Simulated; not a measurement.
Amorphous silicon nitride (Si$_{36}$N$_{48}$), 84 atoms at 2.91 g/cm³, one PBE-relaxed geometry, zone centre. Methods: PBE, scalar-relativistic without spin-orbit coupling; r2SCAN, scalar-relativistic without spin-orbit coupling. Plane waves to 420 eV (r2SCAN 500 eV). At PBE the levels at the filled edge of the gap are localised (band-tail or defect states), and the nearest spread-out levels lie 2.8 eV apart at the zone centre. The higher rungs were started with moments on some atoms, which died out.

The cell was made by melting and quenching with the CHGNet potential and then relaxed with DFT. N atoms were pushed apart under 1.9 Å during the dynamics, to hinder bonds among them. The hot cell started wider than the set density and was brought back towards it in steps. It is the lowest in DFT energy of 2 quenches. It is a model cell: composition and starting density were chosen by hand, and all elements were melted together. No dispersion term was used. Its density started from a set value of 2.98 and ended at 2.91 g/cm³. The simulated quench (nominally 300 K/ps over its main leg) is rapid and tends to freeze in more defects than a deposited or slowly cooled glass has. Values belong to this one cell and scatter from quench to quench. Volume and shape were free in the relaxation.

The relaxation ran on the zone centre alone. At PBE the level gap is 2.00 eV on a 2×2×2 Γ-centred mesh, and the spacing at the zone centre alone 2.07 eV.

### Question
What zone-centre spacing does r2SCAN give, roughly?

### Answer
2.44 eV (+0.37 eV against PBE).

The highest filled and the lowest empty state spread over these numbers of atoms (participation numbers): PBE: 3.2 and 24.9; r2SCAN: 3.0 and 25.6.
